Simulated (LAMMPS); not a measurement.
Size effects in liquid Si (melted from the diamond structure) at 1860 K and zero pressure.

Model: classical MD, pair style tersoff/mod, file Si.tersoff.mod (LAMMPS).

```json
[
 {"atoms": "64", "volume": "18.08 ± 0.04 Å³/atom", "first peak of g(r)": "2.42 Å, height 2.7", "D(Si)": "(8 ± 1) × 10^-5 cm²/s", "rough cost (core-seconds per simulated ps)": "0.7"},
 {"atoms": "216", "volume": "18.10 ± 0.02 Å³/atom", "first peak of g(r)": "2.41 Å, height 2.6", "D(Si)": "(9.8 ± 0.3) × 10^-5 cm²/s", "rough cost (core-seconds per simulated ps)": "2.4"},
 {"atoms": "1728", "volume": "18.06 ± 0.02 Å³/atom", "first peak of g(r)": "2.42 Å, height 2.5", "D(Si)": "(9.9 ± 0.2) × 10^-5 cm²/s", "rough cost (core-seconds per simulated ps)": "10"}
]
```

Periodic images slow diffusion in small cells, by a term that falls as 1/L. Costs are rough and come from a different processor for each size, so they don't show how cost scales with the number of atoms. The peak heights have no error bars, so their small drift isn't shown to be a size effect.

Errors of D are the spread over four groups of atoms in one short run; a floor of about 5 %, a picked value, is safer.

Errors shown are sampling errors alone.
